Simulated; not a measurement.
Starting structure for the (211) surface of rock-salt TaC in its 1x1 cell (cut with top plane C + Ta, bottom plane C + Ta), outermost plane spacing 0.91 Å in the ideal cut.

```
CELL_PARAMETERS angstrom
      3.16473     0.00000     0.00000
      0.00000     7.75197     0.00000
      0.00000     0.00000    26.50000
ATOMIC_POSITIONS crystal
  C  0.50000 0.83333 0.31039
  Ta 0.50000 0.33333 0.31039
  C  0.00000 0.16667 0.34486
  Ta 0.00000 0.66667 0.34486
  C  0.50000 0.50000 0.37934
  Ta 0.50000 0.00000 0.37934
  C  0.00000 0.83333 0.41381
  Ta 0.00000 0.33333 0.41381
  C  0.50000 0.16667 0.44829
  Ta 0.50000 0.66667 0.44829
  C  0.00000 0.50000 0.48276
  Ta 0.00000 0.00000 0.48276
  C  0.50000 0.83333 0.51724
  Ta 0.50000 0.33333 0.51724
  C  0.00000 0.16667 0.55171
  Ta 0.00000 0.66667 0.55171
  C  0.50000 0.50000 0.58619
  Ta 0.50000 0.00000 0.58619
  C  0.00000 0.83333 0.62066
  Ta 0.00000 0.33333 0.62066
  C  0.50000 0.16667 0.65514
  Ta 0.50000 0.66667 0.65514
  C  0.00000 0.50000 0.68961
  Ta 0.00000 0.00000 0.68961
```

These are PBE (plane waves to 420 eV, PAW) values and carry that method's errors.

Model: 24-atom slab, C12Ta12, 10.0 Å thick at the start (thin: gaps and levels are the slab's own), 12x5x1 mesh, Fermi-Dirac 0.1 eV, dipole correction, all atoms relaxed; start symmetry kept, larger cells not searched; no spin, no spin-orbit, no U.

Q: Which atoms move most when this structure relaxes, how far, and what energy is gained?

A: the energy falls by 2.50 eV. Moves over a fifth of the largest (Å, atoms counted from 1):

```csv
atom,Δx,Δy,Δz
Ta2,0.00,0.02,0.24
Ta24,0.00,-0.02,-0.24
C1,0.00,-0.08,0.15
C23,0.00,0.08,-0.15
Ta4,0.00,0.14,-0.02
Ta22,0.00,-0.14,0.02
Ta6,0.00,0.02,-0.12
Ta20,0.00,-0.02,0.12
C3,0.00,0.07,-0.06
Ta8,0.00,-0.01,0.09
Ta18,0.00,0.01,-0.09
C21,0.00,-0.07,0.06
Ta10,0.00,-0.05,-0.02
Ta16,0.00,0.05,0.02
```

Path of the relaxation:

| step | E − E_final (eV) | largest force component (eV/Å) |
|---|---|---|
| 1 | 2.501 | 3.682 |
| 2 | 0.351 | 1.348 |
| 3 | 0.057 | 0.351 |
| 4 | 0.009 | 0.135 |
| 5 | 0.001 | 0.049 |
| 6 | 0.000 | 0.017 |
